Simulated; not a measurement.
Consider this model of liquid or glassy (it is in mid-quench) silicon (Si64). The frame is taken from the quench, at a set temperature of 855 K (the ramp that ends there ran at a mean of 1138 K), run with the CHGNet potential and a short-range wall. The volume is set by the preparation, not predicted. It is a model cell: composition and starting density were chosen by hand, and all elements were melted together. Levels lie close to the Fermi energy in this frame, and no moments were tried. The stretch lasted under a few ps.

```yaml
crystal:
  lattice:
    - [10.96501, 0.00000, 0.00000]
    - [0.00000, 10.96501, 0.00000]
    - [0.00000, 0.00000, 10.96501]
  atoms:
    - { symbol: Si, position: [0.80114, 0.56951, 0.18926] }
    - { symbol: Si, position: [0.65625, 0.33558, 0.27402] }
    - { symbol: Si, position: [0.82013, 0.17104, 0.22435] }
    - { symbol: Si, position: [0.54776, 0.83252, 0.93549] }
    - { symbol: Si, position: [0.70971, 0.04369, 0.70766] }
    - { symbol: Si, position: [0.45774, 0.46921, 0.27609] }
    - { symbol: Si, position: [0.61389, 0.85111, 0.62692] }
    - { symbol: Si, position: [0.99277, 0.65603, 0.89247] }
    - { symbol: Si, position: [0.38297, 0.65658, 0.58530] }
    - { symbol: Si, position: [0.77676, 0.78754, 0.13538] }
    - { symbol: Si, position: [0.97117, 0.90017, 0.84929] }
    - { symbol: Si, position: [0.17195, 0.64122, 0.59097] }
    - { symbol: Si, position: [0.58618, 0.57855, 0.14033] }
    - { symbol: Si, position: [0.12484, 0.24012, 0.70197] }
    - { symbol: Si, position: [0.35130, 0.29442, 0.67224] }
    - { symbol: Si, position: [0.95988, 0.23980, 0.37975] }
    - { symbol: Si, position: [0.10070, 0.81074, 0.46987] }
    - { symbol: Si, position: [0.94154, 0.43295, 0.86074] }
    - { symbol: Si, position: [0.04119, 0.23111, 0.14535] }
    - { symbol: Si, position: [0.80611, 0.02087, 0.39866] }
    - { symbol: Si, position: [0.23764, 0.01840, 0.45787] }
    - { symbol: Si, position: [0.79053, 0.44917, 0.69285] }
    - { symbol: Si, position: [0.71274, 0.68254, 0.37800] }
    - { symbol: Si, position: [0.91499, 0.02382, 0.59828] }
    - { symbol: Si, position: [0.02369, 0.41512, 0.61280] }
    - { symbol: Si, position: [0.86457, 0.60152, 0.52650] }
    - { symbol: Si, position: [0.52352, 0.12952, 0.01752] }
    - { symbol: Si, position: [0.40889, 0.07703, 0.19231] }
    - { symbol: Si, position: [0.55587, 0.53763, 0.46668] }
    - { symbol: Si, position: [0.39673, 0.27550, 0.90707] }
    - { symbol: Si, position: [0.11232, 0.86560, 0.03051] }
    - { symbol: Si, position: [0.53556, 0.91635, 0.12468] }
    - { symbol: Si, position: [0.36754, 0.23710, 0.31874] }
    - { symbol: Si, position: [0.61575, 0.13867, 0.44416] }
    - { symbol: Si, position: [0.41743, 0.97318, 0.87521] }
    - { symbol: Si, position: [0.22278, 0.97220, 0.19875] }
    - { symbol: Si, position: [0.30116, 0.83488, 0.36719] }
    - { symbol: Si, position: [0.10940, 0.66545, 0.10035] }
    - { symbol: Si, position: [0.01229, 0.48036, 0.41127] }
    - { symbol: Si, position: [0.45606, 0.47607, 0.64164] }
    - { symbol: Si, position: [0.19226, 0.93787, 0.84383] }
    - { symbol: Si, position: [0.52327, 0.79900, 0.44601] }
    - { symbol: Si, position: [0.86662, 0.23735, 0.56919] }
    - { symbol: Si, position: [0.97131, 0.70140, 0.27746] }
    - { symbol: Si, position: [0.41214, 0.13880, 0.51326] }
    - { symbol: Si, position: [0.20392, 0.33574, 0.20183] }
    - { symbol: Si, position: [0.68366, 0.34437, 0.47772] }
    - { symbol: Si, position: [0.66027, 0.88490, 0.32060] }
    - { symbol: Si, position: [0.44388, 0.66097, 0.00904] }
    - { symbol: Si, position: [0.77044, 0.78310, 0.91206] }
    - { symbol: Si, position: [0.79551, 0.00272, 0.89186] }
    - { symbol: Si, position: [0.18820, 0.53246, 0.28713] }
    - { symbol: Si, position: [0.20872, 0.70872, 0.77145] }
    - { symbol: Si, position: [0.21165, 0.37324, 0.99163] }
    - { symbol: Si, position: [0.90172, 0.73532, 0.70352] }
    - { symbol: Si, position: [0.70020, 0.67829, 0.71110] }
    - { symbol: Si, position: [0.73887, 0.18034, 0.01124] }
    - { symbol: Si, position: [0.55711, 0.39741, 0.97583] }
    - { symbol: Si, position: [0.56692, 0.55181, 0.82094] }
    - { symbol: Si, position: [0.12818, 0.02195, 0.65742] }
    - { symbol: Si, position: [0.05516, 0.26289, 0.90090] }
    - { symbol: Si, position: [0.25164, 0.60142, 0.94667] }
    - { symbol: Si, position: [0.74569, 0.34737, 0.89996] }
    - { symbol: Si, position: [0.08218, 0.08449, 0.29876] }
```

These are PBE, scalar-relativistic without spin-orbit coupling (plane waves to 420 eV, PAW) values and carry that method's errors. Sampling: one k-point at (1/4, 1/4, 1/4); Fermi-Dirac width 0.1 eV; no spin polarisation. One k-point is coarse where levels lie close to the Fermi energy, as here: forces can move by some tenths of an eV/Å on a denser mesh.

Task: What static pressure (without the ions' kinetic part) does the frame have on this sampling and cutoff?

Result: -1.26 GPa

Task: Give the forces on the atoms.

Result: 
```tsv
atom	Fx	Fy	Fz
Si1	-0.54	-0.12	0.51
Si2	0.40	-0.24	-0.86
Si3	-0.38	0.54	-0.19
Si4	1.03	-1.33	-0.39
Si5	-0.37	-0.14	-1.76
Si6	-0.20	-0.84	0.79
Si7	-0.04	0.92	0.87
Si8	0.06	-0.44	0.13
Si9	-0.24	1.39	-0.22
Si10	0.49	-0.21	0.45
Si11	0.21	-0.23	0.08
Si12	-0.66	-0.95	-2.06
Si13	0.01	-1.11	0.03
Si14	1.05	0.20	-0.71
Si15	-0.24	-1.35	0.72
Si16	-0.12	1.60	-0.16
Si17	-0.08	-0.07	-0.39
Si18	-0.46	1.32	0.09
Si19	-1.88	-0.85	-1.13
Si20	0.00	0.56	-0.10
Si21	-0.18	0.23	0.54
Si22	0.09	-0.42	-1.02
Si23	0.66	-1.61	0.01
Si24	-0.83	-0.29	0.13
Si25	-0.21	-0.32	1.10
Si26	-0.03	0.13	-0.10
Si27	-0.53	-0.12	-0.79
Si28	0.08	-0.23	-0.52
Si29	0.22	0.28	-1.32
Si30	-0.48	0.35	-0.79
Si31	-0.10	0.75	0.47
Si32	0.30	0.17	1.52
Si33	0.27	1.30	0.12
Si34	0.67	0.37	0.15
Si35	-0.46	1.38	-0.47
Si36	0.40	-1.27	-0.50
Si37	-0.22	0.05	-0.28
Si38	-0.37	-0.50	0.10
Si39	-0.04	-0.29	-1.19
Si40	0.58	-0.51	1.65
Si41	1.26	-1.00	-0.26
Si42	-2.43	-0.95	0.43
Si43	-0.23	0.70	0.64
Si44	-0.20	0.17	-0.15
Si45	-0.58	0.81	0.46
Si46	0.98	0.73	0.85
Si47	0.64	0.04	1.53
Si48	0.66	0.51	-1.79
Si49	0.72	-0.07	-0.75
Si50	-0.23	0.13	0.30
Si51	-0.20	0.31	0.82
Si52	0.19	0.56	-0.21
Si53	-0.09	1.50	2.19
Si54	1.77	0.65	-0.72
Si55	1.18	0.16	-0.14
Si56	-0.45	-0.17	0.62
Si57	0.08	-2.14	0.98
Si58	0.00	1.33	0.63
Si59	-0.91	-0.36	-0.51
Si60	-0.27	0.43	-0.97
Si61	-0.06	-0.59	1.13
Si62	-0.16	-1.46	0.45
Si63	0.45	1.09	-0.97
Si64	0.01	-0.47	0.95
```
(forces in eV/Å)
